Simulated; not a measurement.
Start from MoTe$_{2}$ in the 2H-MoS2 type structure (space group P6_3/mmc, No. 194; a = 3.542 Å, c = 14.182 Å).

Now apply this change: the layers are restacked (two layers a cell, second turned by 180° and shifted by [0, 0], start P6_3/mmc; shifts [u, v] are in units of the layer's in-plane vectors (at 120° in hexagonal layers), while a₁, a₂ are such vectors taken at 60°) and relaxed. This stacking is the starting 2H one again, so the crystal is unchanged.

Levels (PAW): r2SCAN+rVV10 (500 eV, no spin-orbit coupling); HSE06 (420 eV, without spin-orbit coupling).

The geometry is relaxed with r2SCAN+rVV10.

```
Item                     Value
---------------------  -------
r2SCAN+rVV10 band gap  0.87 eV
```

Question: What does HSE06 give at this geometry for the band gap?

Answer: The band gap goes up by 0.32 eV (0.87 eV → 1.19 eV).

Single-point levels were not relaxed again; they use the geometry named. HSE06 was sampled on its mesh, a few special points and the semilocal edge points, so its gap is an upper bound. With Te present, leaving out spin-orbit coupling can shift gaps and masses markedly. Relaxations keep the symmetry of their start, so a distortion to a lower symmetry or another phase is not found.
